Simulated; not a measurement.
## Defect calculation: V_K in KCl (Fm-3m)

Calculation: PBE, PAW (plane waves to 420 eV). A supercell of 64 sites (2×2×2 repeats of a cell of 8 atoms) was used; the energies come from a 2×2×2 shifted sampling of its zone. Site at the start: the K site. Charged cells carry a point-charge image correction with potential alignment at far atoms. Dielectric constants: PBE linear response of the host. Host gap at this level: 5.05 eV. Finite-size and sampling errors can reach tenths of an eV here. PBE underestimates the host's gap, which shifts levels and can delocalise carriers. Spin–orbit coupling is left out. Each state is the lowest found from its start.

Formation energies E_f are given with the Fermi level at the valence-band maximum. Chemical conditions: Cl-rich (Δμ(K) = -4.00 eV; only phases computed here count, gases as isolated molecules at 0 K); K-rich (Δμ(K) = 0.00 eV; only phases computed here count, gases as isolated molecules at 0 K). Reference phases: K: bcc K.

Charges with a result: +1, 0, −1. Others weren't obtained, and one of them could lie lower, also by skipping a charge.

```csv
charge,moment (μB),point group,largest move off a lattice site (Å),image correction with alignment (eV),"E_f, Cl-rich (eV)","E_f, K-rich (eV)",above the lowest spin state (eV)
+1*,fractional,–,0.13,–,–,–,0.00
+1†,not spin-polarised,–,0.13,-0.01,–,–,0.02
0†,1.0,–,0.13,0.00,1.18,5.18,0.00
0†,1.0,–,0.13,0.00,1.18,5.18,0.00
−1,not spin-polarised,Oh,0.16,0.39,1.51,5.50,0.00
```

* At this level the carrier isn't localised at the defect: at charge +1 holes occupy the valence band. Such a state is shallow or no state of the defect, and this cell gives it no level.

† Not settled in this cell, so no level is given: charge 0: a level filled in part, carriers not clearly localised.

Point groups are those of the whole cell at tolerances of 0.03 and 0.1 Å ("near" where only the looser one holds); none is given for unsettled states.

Starting moments that weren't kept: charge 0 began with 3 μB and ended with 1.0.

All states together cost roughly 5 core-hours.
